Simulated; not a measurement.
Start from KCl in the rock salt structure (space group Fm-3m, No. 225; a = 6.243 Å). Axes: x, y, z lie along the cube axes.

Calculations: PBEsol (plane waves to 420 eV, PAW, no SOC).

Base values:

| Quantity | Value |
|---|---|
| Band gap | 5.10 eV |
| Valence-band top at Γ | 0.00, 0.00, 0.00 eV |

Modification: biaxial strain +2.50 %, plane normal [001], relaxed out of plane (Cartesian); in-plane vectors clamped, the third vector and the atoms free.

### Question
What does the calculation give for the band gap after the change?

### Answer
The band gap decreases by 0.15 eV, from 5.10 eV to 4.95 eV.

### Question
Estimate the effect on the energy relative to the base.

### Answer
The energy goes up by 5.0 meV/atom.

### Question
Estimate the effect on the valence-band top at Γ.

### Answer
The valence-band top at Γ (three highest levels, from the VBM) changes from 0.00, 0.00, 0.00 eV to 0.00, -0.02, -0.02 eV.

### Question
How does this affect the ratio −ε⊥/ε∥?

### Answer
The ratio −ε⊥/ε∥ amounts to 0.27.

No phonon test of stability was made.

The program is a first-principles code.
